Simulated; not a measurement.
Starting structure for a constructed model of the (110) surface of bcc Nb, a pseudomorphic layer of In in the host's stacking (bottom of the slab: a bare face, its two planes held).

```yaml
crystal:
  lattice:
    - [2.86732, 0.00000, 0.00000]
    - [-0.95577, 2.70334, 0.00000]
    - [0.00000, 0.00000, 30.50000]
  atoms:
    - { symbol: Nb, position: [0.50000, 0.50000, 0.26359] }
    - { symbol: Nb, position: [0.00000, 0.00000, 0.34035] }
    - { symbol: Nb, position: [0.50000, 0.50000, 0.41711] }
    - { symbol: Nb, position: [0.00000, 0.00000, 0.49387] }
    - { symbol: Nb, position: [0.50000, 0.50000, 0.57063] }
    - { symbol: Nb, position: [0.00000, 0.00000, 0.64739] }
    - { symbol: In, position: [0.50000, 0.50000, 0.73641] }
```

These are PBE (plane waves to 420 eV, PAW) values and carry that method's errors.

Slab: 7 atoms, 14.4 Å thick at the start; k 14x14x1, smearing 0.1 eV, dipole-corrected; 2 atoms held, the rest relaxed; start symmetry kept, larger cells not searched; no spin, no spin-orbit, no U. Held atoms (counted from 1): 1, 2.

Which atoms move most when this structure relaxes, how far, and what energy is gained?

the energy falls by 0.019 eV. It is one candidate, not shown to be the stable structure of the face. Moves over a fifth of the largest (Å, atoms counted from 1):

```
atom    Δx    Δy     Δz
----  ----  ----  -----
In7   0.00  0.00  -0.15
Nb6   0.00  0.00  -0.03
```

Path of the relaxation:

```json
[
 {"step": "1", "E − E_final (eV)": "0.019", "largest force component (eV/Å)": "0.261"},
 {"step": "2", "E − E_final (eV)": "0.017", "largest force component (eV/Å)": "0.300"},
 {"step": "3", "E − E_final (eV)": "0.000", "largest force component (eV/Å)": "0.012"},
 {"step": "4", "E − E_final (eV)": "0.000", "largest force component (eV/Å)": "0.012"}
]
```
